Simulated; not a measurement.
Cell and atoms of liquid or glassy (it is in mid-quench) gallium oxide (Ga24O36): The frame is taken from the quench, at a set temperature of 1740 K (mean kinetic temperature of the ramp that ends there 2030 K), run with the CHGNet potential and a short-range wall. O atoms were pushed apart under 1.9 Å during the dynamics, to hinder bonds among them. The volume is set by the preparation, not predicted. It is a model cell: composition and starting density were chosen by hand, and all elements were melted together. The stretch lasted under a few ps.

```
CELL_PARAMETERS angstrom
      9.30639     0.00000     0.00000
      0.00000     9.30639     0.00000
      0.00000     0.00000     9.30639
ATOMIC_POSITIONS crystal
  Ga 0.81455 0.21914 0.95098
  Ga 0.97394 0.94737 0.25813
  Ga 0.60332 0.76971 0.18652
  Ga 0.79903 0.88158 0.95624
  Ga 0.01760 0.32613 0.23858
  Ga 0.43144 0.28755 0.79856
  Ga 0.55969 0.93723 0.69845
  Ga 0.51055 0.50124 0.37195
  Ga 0.39830 0.52475 0.03357
  Ga 0.54955 0.06484 0.02003
  Ga 0.37307 0.91117 0.34353
  Ga 0.10968 0.22180 0.61924
  Ga 0.75631 0.51784 0.06023
  Ga 0.23474 0.86284 0.04166
  Ga 0.08519 0.00368 0.83769
  Ga 0.01997 0.65426 0.46002
  Ga 0.42634 0.72276 0.54444
  Ga 0.87738 0.39631 0.59991
  Ga 0.62517 0.54397 0.73802
  Ga 0.89539 0.99006 0.54732
  Ga 0.62861 0.17599 0.48553
  Ga 0.33043 0.24701 0.27890
  Ga 0.21168 0.49072 0.66713
  Ga 0.95698 0.64446 0.78897
  O  0.14782 0.20845 0.25141
  O  0.71567 0.00496 0.60316
  O  0.23065 0.64072 0.53294
  O  0.78684 0.81918 0.17984
  O  0.27487 0.98809 0.88868
  O  0.09217 0.03277 0.63072
  O  0.90680 0.10080 0.35733
  O  0.59969 0.89407 0.94538
  O  0.39440 0.41551 0.22866
  O  0.46111 0.51229 0.55612
  O  0.38295 0.91743 0.53962
  O  0.22290 0.30610 0.76548
  O  0.43848 0.10245 0.36150
  O  0.57604 0.56164 0.11957
  O  0.65600 0.35448 0.43548
  O  0.99243 0.82828 0.81620
  O  0.52236 0.13958 0.68766
  O  0.45723 0.24166 0.99828
  O  0.93048 0.22546 0.59085
  O  0.75226 0.36846 0.82686
  O  0.23067 0.33939 0.50171
  O  0.52449 0.71161 0.35781
  O  0.70806 0.13916 0.10250
  O  0.03356 0.48938 0.70346
  O  0.80753 0.63407 0.89931
  O  0.91449 0.40117 0.06090
  O  0.05618 0.96461 0.07434
  O  0.19628 0.88661 0.26069
  O  0.88723 0.06032 0.86728
  O  0.43737 0.91071 0.16645
  O  0.93827 0.81662 0.42247
  O  0.78610 0.59867 0.58495
  O  0.47683 0.46380 0.86478
  O  0.94829 0.46383 0.38938
  O  0.56378 0.72401 0.69834
  O  0.24550 0.66045 0.03104
```

The numbers are results of PBE, scalar-relativistic without spin-orbit coupling (plane waves to 420 eV, PAW), not measurements. Sampling: the zone centre alone; Fermi-Dirac width 0.1 eV; no spin polarisation.

Task: What static pressure (without the ions' kinetic part) does the frame have on this sampling and cutoff?

Result: 2.48 GPa

Task: What forces act on the atoms?

Result: 
```csv
atom,Fx,Fy,Fz
Ga1,-1.00,1.71,0.59
Ga2,1.44,-0.48,-0.93
Ga3,-1.76,1.00,-0.41
Ga4,2.32,-0.25,0.86
Ga5,-4.50,3.71,1.02
Ga6,-1.02,-3.45,0.58
Ga7,-1.67,-0.57,0.60
Ga8,1.03,-1.65,-0.76
Ga9,-1.89,0.35,1.28
Ga10,-2.55,1.80,1.85
Ga11,-2.01,1.72,1.19
Ga12,5.68,0.66,-1.59
Ga13,1.17,-0.48,-1.83
Ga14,0.51,-0.15,2.21
Ga15,0.39,-0.10,-0.11
Ga16,0.86,-2.72,-0.34
Ga17,-0.45,-1.49,1.24
Ga18,-3.76,5.28,-1.44
Ga19,1.49,-0.69,-0.95
Ga20,3.23,0.92,-1.61
Ga21,-2.09,-1.97,0.65
Ga22,0.29,-1.67,1.85
Ga23,5.61,-1.85,-3.47
Ga24,0.08,0.21,-1.26
O25,2.03,-2.56,-1.03
O26,0.04,0.26,-1.62
O27,-2.32,0.71,0.37
O28,1.22,0.17,-2.25
O29,0.05,-0.65,0.26
O30,-0.54,-2.72,0.60
O31,-0.78,-0.80,0.65
O32,0.70,-0.81,-2.48
O33,0.21,2.34,-0.50
O34,0.04,0.39,2.64
O35,1.27,-1.65,1.84
O36,1.52,0.53,1.66
O37,1.51,2.58,0.16
O38,2.07,1.88,0.56
O39,0.43,0.71,-0.54
O40,-0.90,-1.04,-0.02
O41,-0.66,1.62,0.32
O42,-0.48,-1.61,-0.54
O43,-3.62,-1.75,0.14
O44,-0.38,0.24,-0.81
O45,-0.76,-0.27,0.14
O46,-0.34,-0.89,0.62
O47,1.63,0.36,-0.60
O48,-3.50,0.90,1.29
O49,-2.96,1.01,2.48
O50,0.53,-1.65,1.74
O51,-1.68,-0.28,-1.31
O52,-0.87,-0.92,0.96
O53,-0.30,-0.09,-0.08
O54,3.31,-1.03,-3.95
O55,-0.57,1.94,0.50
O56,1.35,-2.12,2.11
O57,0.27,2.34,-1.70
O58,1.26,0.69,-0.44
O59,-1.32,3.38,0.10
O60,1.16,-1.08,-0.50
```
(forces in eV/Å)
